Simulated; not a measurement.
Base system: CdI₂ in the CdI2 type structure (space group P-3m1, No. 164; layered, stacked along the Cartesian z axis).

```yaml
crystal:
  lattice:
    - [4.24216, 0.00000, 0.00000]
    - [-2.12108, 3.67382, 0.00000]
    - [0.00000, 0.00000, 6.82248]
  atoms:
    - { symbol: Cd, position: [0.00000, 0.00000, 0.00000] }
    - { symbol: I, position: [0.33333, 0.66667, 0.25360] }
    - { symbol: I, position: [0.66667, 0.33333, 0.74640] }
```

Cartesian axes are those of the cell as printed.

All numbers come from PBE-D3(BJ), no spin-orbit coupling.

The change: an isotropic linear strain of +1.50 %; the atoms relax in the strained cell.

Predict the stress tensor and what it implies for the stiffness.

Stress of the strained cell less that of the base (GPa, compression positive):
```
  -0.88    0.00    0.00
   0.00   -0.88    0.00
   0.00    0.00   -0.45
```

Then B = −ΔP/(ΔV/V₀) with ΔV/V₀ = 0.0457 gives secant stiffness values (nonlinear terms included at this strain): B (at held cell shape, above the free-shape value) ≈ 16 GPa.

No phonon test of stability was made.
